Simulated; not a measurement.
Output of an unnamed-code run (abridged):

```
WARN the atoms were moved onto the symmetric positions of the space group found under crystal.symmetry.tolerance 1.0e-5 (fractional …
WARN basis.ecutwfc = 420 eV, the default
Pseudopotentials: kind: paw
Pseudopotential: Ni, paw, valence charge 18
Pseudopotential: O, paw, valence charge 6
Crystal: 3 atoms, lattice volume = 29.073 Å³
Basis set: ecut = 420 eV, 573 PW (Γ)
Bands: 19, of which v1, the nominal top of the filled ones, is band 15 counted from 1 (14 counted from 0)
Symmetry: 12 space group operations
Space group: P-3m1 (ITA 164), of the structure as read, at distance tolerance 3.1e-5 Å
k-points: 84 of 726
PAW frozen core: Ni, regenerated for the run's functional, and the local potential with it
PAW frozen core: O, regenerated for the run's functional, and the local potential with it
Initial density: superposition of atomic densities (chi_scale 0.1, normalization cell, long waves kept (reshape's long-wave potential 0.17 eV rms))
Initial wavefunctions: pseudopotential atomic-orbital guess
Eigensolver: davidson
Functional: x = slater, c = lda
SCF iter   1: F=—  HF=-6884.981546 eV  |F-HF|=—  |Δ(HF+E_count)|=         —  Δρ=3.49e-1  dr2=3.00e1  ethr=3.10e-3  ⟨swp⟩=4.2  Hψ=6310  notcnv=0  defer=160
all-band conjugate gradients solve this SCF's bands
WARN: iter 1: σ=0 fill of 15 bands saw a band overlap (occupied 7.4988 eV > unoccupied 7.2301 eV) — on an unconverged iterate often a transient of an (band_overlap_at_count)
preconditioner: auto → none
SCF iter   2: F=—  HF=-6907.185666 eV  |F-HF|=—  |Δ(HF+E_count)|=    2.22e1  Δρ=8.34e-1  dr2=1.40e2  ethr=3.10e-3  ⟨swp⟩=4.5  Hψ=4827  notcnv=0  defer=124  recentre
SCF iter   3: F=—  HF=-6881.278843 eV  |F-HF|=—  |Δ(HF+E_count)|=    2.59e1  Δρ=1.20e-1  dr2=1.90e0  ethr=3.10e-3  ⟨swp⟩=4.6  Hψ=4921  notcnv=0  defer=167
SCF iter   4: F=—  HF=-6882.268411 eV  |F-HF|=—  |Δ(HF+E_count)|=   9.90e-1  Δρ=2.13e-1  dr2=1.06e1  ethr=3.10e-3  ⟨swp⟩=3.3  Hψ=3890  notcnv=0  defer=168  recentre
SCF iter   5: F=—  HF=-6881.106587 eV  |F-HF|=—  |Δ(HF+E_count)|=    1.16e0  Δρ=5.55e-2  dr2=6.55e-1  ethr=3.10e-3  ⟨swp⟩=2.8  Hψ=2759  notcnv=0  defer=168
SCF iter   6: F=—  HF=-6881.025160 eV  |F-HF|=—  |Δ(HF+E_count)|=   8.14e-2  Δρ=6.96e-3  dr2=9.08e-3  ethr=2.18e-3  ⟨swp⟩=2.0  Hψ=2196  notcnv=0  defer=96
SCF iter   7: F=—  HF=-6881.025225 eV  |F-HF|=—  |Δ(HF+E_count)|=   6.52e-5  Δρ=8.42e-3  dr2=1.53e-2  ethr=3.03e-5  ⟨swp⟩=2.8  Hψ=2701  notcnv=0  defer=168
SCF iter   8: F=—  HF=-6881.024027 eV  |F-HF|=—  |Δ(HF+E_count)|=   1.20e-3  Δρ=5.68e-3  dr2=6.67e-3  ethr=3.03e-5  ⟨swp⟩=1.7  Hψ=1691  notcnv=0  defer=130
SCF iter   9: F=—  HF=-6881.023315 eV  |F-HF|=—  |Δ(HF+E_count)|=   7.13e-4  Δρ=2.20e-3  dr2=1.00e-3  ethr=2.22e-5  ⟨swp⟩=2.0  Hψ=1764  notcnv=0  defer=81
SCF iter  10: F=—  HF=-6881.023200 eV  |F-HF|=—  |Δ(HF+E_count)|=   1.15e-4  Δρ=1.00e-4  dr2=1.83e-6  ethr=3.34e-6  ⟨swp⟩=2.0  Hψ=1793  notcnv=0  defer=30
SCF iter  11: F=—  HF=-6881.023198 eV  |F-HF|=—  |Δ(HF+E_count)|=   2.41e-6  Δρ=2.14e-5  dr2=6.41e-8  ethr=3.33e-10  ⟨swp⟩=5.9  Hψ=9735  notcnv=0
SCF iter  12: F=-6881.023198 eV  HF=-6881.023198 eV  |F-HF|=4.70e-9  |Δ(HF+E_count)|=   1.96e-8  Δρ=5.55e-6  dr2=3.52e-9  ethr=2.14e-10  ⟨swp⟩=3.0  Hψ=6057  notcnv=0
SCF 1 converged in 12 iterations: F = -6881.023198 eV  dr2 = 3.52e-9
SCF converged after 12 iterations
Free energy (F): -6881.023198 eV
Harris-Foulkes:  -6881.023198 eV  (|F-HF|=4.70e-9)
Internal energy: -6881.023198 eV  (E = F + TS)
E sigma→0 (E₀):  -6881.023198 eV
Fermi energy:    8.092678 eV
--- Per-component energies (eV) ---
  E_band       = -485.205560
  E_kinetic    = 670.419385
  E_local      = -5263.254265  (includes V_loc(G=0)·N_el)
  E_nonlocal   = -7.267717
  E_hartree    = 2553.533621
  E_xc         = -252.666416
  E_vxc        = -326.122708  (∫ρ·V_xc dr)
  E_paw        = -1881.636765  (= ΣΔE_a)
  E_vpaw       = -666.053367  (= ΣTr[D̂ρ^β])
  E_aug_tail   = 0.002145  (compensation charges beyond the density's cutoff)
  E_ewald      = -2700.781151
  E_core_change = 0.627964  (= ΣΔE_core)
  E_smearing   = -0.000000  (= −TS)
  E_closure    = -0.000000  (closes the sum)
  Σ components = -6881.023198   (vs F -6881.023198, Δ=0.00e0)
--- Forces (eV/Å), atoms counted from 1 ---
  atom   1  Ni     0.00000000     0.00000000     0.00000000
  atom   2  O      0.00000000     0.00000000     0.17087623
  atom   3  O      0.00000000     0.00000000    -0.17087623
  max |Σ_I F_I| component: 9.25e-18 eV/Å
--- Stress (GPa, compression-positive) ---
        5.812030       0.000000       0.000000
        0.000000       5.812030       0.000000
        0.000000       0.000000       0.494985
  P = ⅓ Tr σ = 4.0397 GPa (40.397 kbar)
  The stress holds the Pulay correction. Without it, at fixed plane waves, as pw.x and ABINIT print it: P = 3.2751 GPa
--- Band table (eV; the first three rows and the last of 84) ---
  k-point 0: bands = ["-95.5651", "-56.4247", "-56.4247", "-56.1616", "-12.0325", "-9.1298", "1.6234", "1.9429", "1.9429", "5.6955", "5.6955", "6.8353", "6.8353", "7.1386", "7.6078", "10.4070", "10.4070", "16.0674", "19.2908"]
  k-point 1: bands = ["-95.5651", "-56.4247", "-56.4247", "-56.1617", "-12.0012", "-9.1921", "1.8055", "1.9456", "1.9456", "5.6946", "5.6946", "6.6839", "6.8244", "6.8244", "7.8131", "10.4194", "10.4194", "16.4142", "19.2600"]
  k-point 2: bands = ["-95.5651", "-56.4247", "-56.4247", "-56.1617", "-11.9349", "-9.3190", "1.9506", "1.9506", "2.2271", "5.6930", "5.6930", "5.9824", "6.8027", "6.8027", "7.9703", "10.4437", "10.4437", "17.2877", "19.0316"]
  k-point 83: bands = ["-95.5565", "-56.4823", "-56.4681", "-56.1494", "-9.6284", "-9.5866", "1.5672", "1.7884", "2.8192", "4.1217", "4.2990", "4.9398", "6.1039", "7.0447", "7.2388", "9.7454", "9.7793", "21.3740", "23.1879"]
```

The structure:

```xyz
3
Lattice="2.7299 0.0000 0.0000 -1.3650 2.3642 0.0000 0.0000 0.0000 4.5047" Properties=species:S:1:pos:R:3 pbc="T T T"
Ni     0.0000     0.0000     2.2523
O      1.3650     0.7881     3.1805
O      0.0000     1.5761     1.3242
```

Task: Reconstruct the input of this run.

Result: Other spellings and defaults could give the same log, and not every line can be read from it. The input that was run (DFT, LDA (PW92), plane waves, PAW files made with PBE):

Unnamed-code input:
```yaml
crystal:
  lattice:
    - [2.729930, 0.000000, 0.000000]
    - [-1.364965, 2.364189, 0.000000]
    - [0.000000, 0.000000, 4.504661]
  atoms:
    - { symbol: Ni, position: [0.000000, 0.000000, 0.500000] }
    - { symbol: O, position: [0.666667, 0.333333, 0.706040] }
    - { symbol: O, position: [0.333333, 0.666667, 0.293960] }
kpoints:
  mp_grid:
    grid: [11, 11, 6]
hamiltonian:
  xc: lda
  pseudopotentials:
    paw: { folder: ./paw }
    kind: paw
scf:
  occupations:
    method: fixed
output:
  forces: true
  eigenvalues: true
  stress: true
```

The starting cell comes from a database of computed structures (which also holds hypothetical and non-ambient phases and stackings), without a prior relaxation at this level. Its lattice was rescaled by a random factor within 2.5 % of one. With a pressure of about 4 GPa the cell is away from its equilibrium volume at this level. The unnamed code's pressure includes its estimate of the finite-basis (Pulay) stress. Without the estimate this run gives 3.28 GPa.

The unnamed code is a quantum-chemistry and plane-wave program.
